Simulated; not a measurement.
Start of a relaxation of a bare Li wire along [111], 7 atoms a period:

```xyz
7
Lattice="17.0000 0.0000 0.0000 0.0000 16.0000 0.0000 0.0000 0.0000 2.9791" Properties=species:S:1:pos:R:3 pbc="T T T"
Li     5.6913     8.0000     0.9930
Li     7.0956     5.5675     1.9861
Li     7.0956    10.4324     1.9861
Li     8.5000     8.0000     0.0000
Li     9.9044     5.5675     0.9930
Li     9.9044    10.4324     0.9930
Li    11.3087     8.0000     1.9861
```

Calculation: PBE (plane waves to 420 eV, PAW). Mesh 1×1×22. No spin polarisation. Periodic along z alone, with about 11 Å of vacuum beside it. An idealised model, cut from the bulk lattice. Fermi–Dirac width 0.05 eV. Atoms and the period are free.

Task: What does it relax into, and how much energy is released?

Result: The free energy falls by 0.063 eV a period.

```xyz
7
Lattice="17.0000 0.0000 0.0000 0.0000 16.0000 0.0000 0.0000 0.0000 3.0141" Properties=species:S:1:pos:R:3 pbc="T T T"
Li     5.7890     8.0000     0.8464
Li     7.1444     5.6509     2.1692
Li     7.1444    10.3491     2.1692
Li     8.5000     8.0000     0.0000
Li     9.8556     5.6509     0.8449
Li     9.8556    10.3491     0.8449
Li    11.2110     8.0000     2.1677
```
